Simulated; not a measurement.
```
CELL_PARAMETERS angstrom
      6.34041     0.00000     0.00000
      0.00000     5.49418     0.00000
      0.00000     0.00000     5.14130
ATOMIC_POSITIONS crystal
  Al 0.00007 0.33214 0.99876
  Ga 0.49979 0.33492 0.99930
  Al 0.24993 0.83214 0.99876
  Ga 0.75021 0.83492 0.99930
  Ga 0.25021 0.16508 0.49930
  Al 0.74993 0.16786 0.49876
  Al 0.50007 0.66786 0.49876
  Ga 0.99979 0.66508 0.49930
  N  0.99416 0.32777 0.36985
  N  0.50594 0.33875 0.38409
  N  0.25584 0.82777 0.36985
  N  0.74406 0.83875 0.38409
  N  0.24406 0.16125 0.88409
  N  0.75584 0.17223 0.86985
  N  0.49416 0.67223 0.86985
  N  0.00594 0.66125 0.88409
```

The mixing enthalpy is taken against the end members in the wurtzite type, relaxed in the same cell and mesh.

Methods: PBE (plane waves to 420 eV, PAW); HSE06 (plane waves to 420 eV, PAW). Geometries and values that name no level are of the first. Scalar-relativistic, without spin–orbit coupling; PBE gaps are too small against experiment. Its k-point mesh 3×4×4, Fermi–Dirac width 0.01 eV. HSE06 ran on meshes of its own (2×3×3); its edges and gaps are taken over the mesh and over extra points off it, mostly where PBE has its edges.

Task: Give the composition and order of this alloy cell, and its volume, bond lengths, mixing enthalpy and gap.

Result: A 16-atom cell of (Al,Ga)N started in the wurtzite structure, site fractions Al 0.500, Ga 0.500, short-range order -0.33 in the first shell of the mixed sites (0 is random, a negative value favours unlike neighbours), space group Pna2_1 at the end, an ordered arrangement that its symmetry holds.
- volume per atom: 11.19 Å³
- Al–N bonds: 1.903 Å on average, from 1.900 to 1.908 (16)
- Ga–N bonds: 1.972 Å on average, from 1.969 to 1.979 (16)
- mixing enthalpy per site of the mixed sublattice: 6 meV
- departure of the mean lattice parameter from Vegard's line: under 0.15 %, inside the noise of the relaxations
- PBE gap over the mesh and listed points off it: 2.87 eV
- HSE06 gap (2×3×3 mesh): 4.17 eV
- gap bowing from this cell (PBE): 0.0 eV
- gap bowing from this cell (HSE06): 0.0 eV
